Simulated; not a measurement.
Surface energy of faces of silicon in PBE and in r2SCAN, in the program (plane waves, PAW). Symmetric slabs relaxed with PBE from ideal cuts in 1x1 cells (the lowest computed cut and spin start of each face; real faces may reconstruct in larger cells); r2SCAN values are single points on them, with the bulk at the same level. No spin-orbit coupling, no U.

| face | PBE (J/m²) | r2SCAN (J/m²) |
|---|---|---|
| (100) | 2.15 | 2.40 |
| (110) | 1.75 | 1.92 |
| (111) | 1.57 | 1.74 |
| (210) | 1.49 | 1.72 |
| (211) (like top atoms buckled by 0.7 Å) | 1.68 | ? |
| (221) | 1.54 | 1.75 |
| (310) (4 Si–Si bonds formed) | 1.49 | 1.76 |
| (311) (2 Si–Si bonds formed) | 1.51 | 1.77 |
| (320) (2 Si–Si bonds formed) | 1.45 | 1.68 |

### Question
Fit a straight line y = a·x + b by least squares to the 8 complete rows (x: PBE (J/m²); y: r2SCAN (J/m²)).

### Answer
the means are x̄ = 1.6187 and ȳ = 1.8425; Σ(x − x̄)² = 0.38149 and Σ(x − x̄)(y − ȳ) = 0.38032, so a = 0.997 and b = ȳ − a·x̄ = 0.229. The largest residual is 0.054.

### Question
What does the line predict for the withheld row, (211) (like top atoms buckled by 0.7 Å), and what did the calculation give?

### Answer
the line gives 1.90; the calculation gave 1.90, a miss of 0.00, of the size of the fitted rows' scatter and rounding.

The program is an electronic-structure code.
